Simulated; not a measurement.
Cells marked so need not be the phases stable at ambient conditions, and some may be hypothetical.

No gap correction and no spin-orbit coupling; mid-gap values are interpolated between computed energies.

A. Li$_{2}$H$_{6}$PtO$_{6}$ (P-3, not sure to be the ambient phase, 15 atoms a cell, 7.3 Å³ an atom, -2 GPa at this level), along the normal of (111)
B. In₂HgTe₄ (I-4, not sure to be the ambient phase, 7 atoms a cell, 36.3 Å³ an atom), along the normal of (110)
C. Cs₂PtC₂ (P-3m1, not sure to be the ambient phase, 5 atoms a cell, 29.3 Å³ an atom), along the normal of (111)
D. Ba$_{3}$Nb$_{2}$ZnO$_{9}$ (P-3m1, not sure to be the ambient phase, 15 atoms a cell, 14.4 Å³ an atom, -7 GPa at this level), along the normal of (100)

**Question.** Rank these by mid-gap decay constant of the slowest evanescent state (highest first), as the program with r2SCAN gives it.

**Answer.** A (0.47 1/Å), D (0.35 1/Å), C (0.20 1/Å), B (0.07 1/Å)
